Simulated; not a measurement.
Starting structure for OH on the (0001) surface of corundum (every outer O closed by H; a constructed slab, bottom: 3 O), one in a cell of 20 Å², started at the site 'hollow H-H-H over O at depth 7.4 Å'.

Host crystal: corundum, with a band gap (PBE, scalar-relativistic without spin-orbit coupling).

```yaml
crystal:
  lattice:
    - [4.80875, 0.00000, 0.00000]
    - [-2.40438, 4.16450, 0.00000]
    - [0.00000, 0.00000, 27.50000]
  atoms:
    - { symbol: O, position: [0.63792, 0.69007, 0.38032] }
    - { symbol: O, position: [0.31159, 0.99196, 0.38252] }
    - { symbol: O, position: [0.01103, 0.35469, 0.38101] }
    - { symbol: Al, position: [0.98036, 0.00547, 0.41408] }
    - { symbol: Al, position: [0.32124, 0.67504, 0.42584] }
    - { symbol: O, position: [0.29365, 0.31521, 0.46001] }
    - { symbol: O, position: [0.98823, 0.69919, 0.45990] }
    - { symbol: O, position: [0.67818, 0.00827, 0.45982] }
    - { symbol: Al, position: [0.65369, 0.34209, 0.49018] }
    - { symbol: Al, position: [0.98732, 0.00771, 0.50971] }
    - { symbol: O, position: [0.96339, 0.34156, 0.54003] }
    - { symbol: O, position: [0.65300, 0.64772, 0.53979] }
    - { symbol: O, position: [0.34495, 0.03203, 0.54015] }
    - { symbol: Al, position: [0.32085, 0.67482, 0.57405] }
    - { symbol: Al, position: [0.64971, 0.33376, 0.58583] }
    - { symbol: O, position: [0.62257, 0.99140, 0.61963] }
    - { symbol: O, position: [0.33127, 0.36479, 0.61886] }
    - { symbol: O, position: [0.99433, 0.66530, 0.61736] }
    - { symbol: H, position: [0.64433, 0.48945, 0.37930] }
    - { symbol: H, position: [0.27977, 0.91184, 0.34963] }
    - { symbol: H, position: [0.13053, 0.38729, 0.35117] }
    - { symbol: H, position: [0.82960, 0.99780, 0.62063] }
    - { symbol: H, position: [0.41827, 0.48460, 0.64868] }
    - { symbol: H, position: [0.04268, 0.63380, 0.65026] }
    - { symbol: O, position: [0.06781, 0.34189, 0.67863] }
    - { symbol: H, position: [0.18218, 0.34189, 0.70772] }
```

The numbers are results of PBE (plane waves to 420 eV, PAW), not measurements.

Model: 26-atom slab, 8.3 Å thick at the start with caps and adatoms under the adsorbate (thin: gaps and levels are the slab's own), 5x5x1 mesh, Fermi-Dirac 0.01 eV, dipole correction, 11 atoms held, the rest relaxed; no symmetry held; spin-polarised, no spin-orbit, no U, no dispersion correction. Held atoms (counted from 1): 1, 2, 3, 4, 5, 6, 7, 8, 19, 20, 21.

Which atoms move most when this structure relaxes, how far, and what energy is gained?

The energy falls by 1.23 eV; the adsorbate took H24 from the surface and became H2O. The run ends with a moment of 1.0 μB a cell. At the end H24 lies 0.98 Å from O25, and the water stays hydrogen-bonded to the surface (a surface H at 1.86 Å from O25, the nearest surface O at 2.77 Å). In PBE this state lies 0.09 eV over the lowest of the starts that converged ('top H #2', where the adsorbate also took H from the surface and became H2O). Moves over a fifth of the largest (Å, atoms counted from 1):

| atom | Δx | Δy | Δz |
|---|---|---|---|
| O25 | 0.14 | 0.99 | 0.76 |
| H26 | -0.97 | 0.31 | 0.36 |
| H24 | 0.37 | 0.22 | 0.88 |
| H23 | -0.30 | -0.24 | 0.09 |

Path of the relaxation:

| step | E − E_final (eV) | largest force component (eV/Å) |
|---|---|---|
| 1 | 1.231 | 2.012 |
| 6 | 0.523 | 0.177 |
| 12 | 0.440 | 0.275 |
| 17 | 0.364 | 0.361 |
| 23 | 0.267 | 0.066 |
| 28 | 0.194 | 0.608 |
| 34 | 0.017 | 0.316 |
| 40 | 0.000 | 0.018 |
